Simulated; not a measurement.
A computed series for ScAl3: pressure series

Start from ScAl3 in the Cu3Au type structure (space group Pm-3m, No. 221; a = 4.072 Å).

Cell and atoms are relaxed at each pressure.

Levels (PAW): PBEsol (420 eV, spin-orbit coupling left out); r2SCAN (500 eV, no SOC); PBEsol+SOC (420 eV, noncollinear with spin-orbit coupling).

Pressures by level, all at the geometries relaxed with PBEsol:

```
case               PBEsol    r2SCAN  PBEsol+SOC
---------------  --------  --------  ----------
base              0.0 GPa   1.0 GPa     0.0 GPa
pressure −2 GPa  -2.0 GPa         …    -2.0 GPa
pressure −1 GPa  -1.0 GPa  -0.1 GPa    -1.0 GPa
pressure 3 GPa    3.0 GPa   4.2 GPa     3.0 GPa
pressure 7 GPa    7.0 GPa   8.5 GPa     7.0 GPa
pressure 15 GPa  15.0 GPa         …    15.0 GPa
pressure 30 GPa  30.0 GPa         …    30.0 GPa
pressure 75 GPa  75.0 GPa         …    75.0 GPa
```

**Question.** What belongs in the blanks?

**Answer.** 
- pressure −2 GPa, r2SCAN: -1.1 GPa
- pressure 15 GPa, r2SCAN: 16.9 GPa
- pressure 30 GPa, r2SCAN: 32.7 GPa
- pressure 75 GPa, r2SCAN: 79.6 GPa

Single points use the geometry relaxed with PBEsol. Their cutoffs differ, which shifts pressures a little. Differences between runs with and without spin-orbit coupling are approximate. Load acts through the strain it causes; cell and atoms are relaxed under it. Stability against distortions to lower symmetry was not tested. Competing phases were not computed, and the real material may leave this structure well within this range. The runs without spin-orbit coupling are not spin-polarised.
